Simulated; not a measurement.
**Amorphous Zr20O43Lu2**

The cell was made by melting and quenching with the CHGNet potential and then relaxed with DFT. O atoms were pushed apart under 1.9 Å during the dynamics, to hinder bonds among them. The hot cell started wider than the set density and was brought back towards it in steps. It is the lowest in DFT energy of 2 quenches. It is a model cell: composition and starting density were chosen by hand, and all elements were melted together. No dispersion term was used.

Methods: PBE, scalar-relativistic without spin-orbit coupling; r2SCAN, scalar-relativistic without spin-orbit coupling; HSE06, scalar-relativistic without spin-orbit coupling. Geometry, pressure, stress and energy are those of the PBE run. Its sampling: a 2×2×2 Γ-centred mesh; Fermi-Dirac width 0.02 eV; no spin polarisation. Other functionals are single points at the zone centre (r2SCAN at 500 eV; exact exchange cut at the cell's faces), also without spin polarisation.

```json
{
 "number_of_atoms_in_the_cell": "65",
 "Density (held, not predicted)": "5.65 g/cm³",
 "volume_per_atom": "12.95 Å³",
 "Pressure on a 2×2×2 Γ-centred mesh": "-1.64 GPa",
 "Largest force and stress component on that mesh (the relaxation ran on the zone centre alone)": "0.08 eV/Å and 1.8 GPa",
 "Gap on a 2×2×2 Γ-centred mesh (PBE)": "3.74 eV",
 "Gap at the zone centre (PBE)": "3.74 eV",
 "Gap at the zone centre (r2SCAN)": "4.21 eV",
 "Gap at the zone centre (HSE06)": "5.28 eV"
}
```

Cut-offs for bonds: Zr-Zr 3.41 Å, Zr-O 2.62 Å, Zr-Lu 3.76 Å, O-O 1.58 Å, O-Lu 2.78 Å, Lu-Lu 4.11 Å. Two cations that share two anions don't count as bonded, nor two that share one unless they lie closer than Zr-Zr 3.32 Å, Zr-Lu 3.66 Å, Lu-Lu 4.00 Å.

| Property | Result |
|---|---|
| Mean coordination of Zr by anions | 6.30 (2 with 5, 10 with 6, 8 with 7); 3 close contacts or bonds to cations besides |
| Mean coordination of O | 3.21 (1 with 2, 32 with 3, 10 with 4) |
| Mean coordination of Lu by anions | 6.00 (2 with 6); 5 close contacts or bonds to cations besides |
| Mean Zr-O bond | 2.161 Å (spread 0.114 Å, 126 counted) |
| Mean O-Lu bond | 2.271 Å (spread 0.109 Å, 12 counted) |

Its density started from a set value of 5.65 g/cm³. Cooling (nominally 450 K/ps over its main leg) ran many orders faster than in experiment, which tends to leave more defects and strain. Values belong to this one cell and scatter from quench to quench. The volume was held where the preparation left it and the shape relaxed, at a PBE pressure of -1.6 GPa (tension). Stress components on the final sampling reach 1.8 GPa.
